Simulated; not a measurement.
Start of a relaxation of zinc blende InAs, (110) cell, strained to GaAs (held in plane at the lattice of GaAs) (the substrate's cell is 0.1 % off cubic on its mesh, so the two in-plane strains differ):

```yaml
crystal:
  lattice:
    - [4.06417, 0.00000, 0.00000]
    - [0.00000, 5.74176, 0.00000]
    - [0.00000, 0.00000, 4.59286]
  atoms:
    - { symbol: In, position: [0.00000, 0.00000, 0.00000] }
    - { symbol: As, position: [0.50000, 0.25000, 0.00000] }
    - { symbol: In, position: [0.50000, 0.50000, 0.50000] }
    - { symbol: As, position: [0.00000, 0.75000, 0.50000] }
```

All values below come from PBE (plane waves to 420 eV, PAW). No spin–orbit coupling. Its k-point mesh 8×6×7, Fermi–Dirac width 0.01 eV.

Held fixed: cell quantities a, b, angles; free forces relaxed under 0.01 eV/Å.

Problem. What does it relax into, and how much energy is released?

Solution. The energy falls by 0.191 eV, and the end has space group Imm2, which the start had and the run cannot lower.

```yaml
crystal:
  lattice:
    - [4.06417, 0.00000, 0.00000]
    - [0.00000, 5.74176, 0.00000]
    - [0.00000, 0.00000, 4.65296]
  atoms:
    - { symbol: In, position: [0.00000, 0.98568, 0.00000] }
    - { symbol: As, position: [0.50000, 0.26432, 0.00000] }
    - { symbol: In, position: [0.50000, 0.48568, 0.50000] }
    - { symbol: As, position: [0.00000, 0.76432, 0.50000] }
```
